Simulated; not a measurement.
rock salt SrO, (001) cell, on its own PBE lattice.

```
CELL_PARAMETERS angstrom
      3.67359     0.00000     0.00000
      0.00000     3.67359     0.00000
      0.00000     0.00000     5.19525
ATOMIC_POSITIONS crystal
  Sr 0.00000 0.00000 0.00000
  O  0.50000 0.50000 0.00000
  Sr 0.50000 0.50000 0.50000
  O  0.00000 0.00000 0.50000
```

Values marked by level come from PBE (plane waves to 420 eV, PAW); r2SCAN (plane waves to 500 eV, PAW); PBE with spin-orbit coupling (plane waves to 420 eV, PAW); HSE06 (plane waves to 420 eV, PAW); HSE06 with spin-orbit coupling (plane waves to 420 eV, PAW). Geometries and values that name no level are of the first. Values not marked SOC have no spin–orbit coupling; PBE gaps are too small against experiment. Its k-point mesh 9×9×6, Fermi–Dirac width 0.01 eV. HSE06 ran on meshes of its own (6×6×4, 5×5×3); its edges and gaps are taken over the mesh and over extra points off it, mostly where PBE has its edges.

All levels ran on one geometry.

| level | mesh | gap (eV) | valence edge over the mean potential (eV) | conduction edge (eV) |
|---|---|---|---|---|
| PBE | 9×9×6 | 3.33 | 5.44 | 8.76 |
| r2SCAN | 9×9×6 | 3.81 | 5.11 | 8.91 |
| HSE06 | 6×6×4 | ? | ? | ? |
| PBE+SOC | 9×9×6 | 3.31 | 5.46 | 8.76 |
| HSE06+SOC | 5×5×3 | ? | ? | ? |

### Question
Fill in the missing entries.

### Answer

- HSE06, gap (eV): 4.80
- HSE06, valence edge over the mean potential (eV): 4.37
- HSE06, conduction edge (eV): 9.17
- HSE06+SOC, gap (eV): 4.77
- HSE06+SOC, valence edge over the mean potential (eV): 4.40
- HSE06+SOC, conduction edge (eV): 9.17
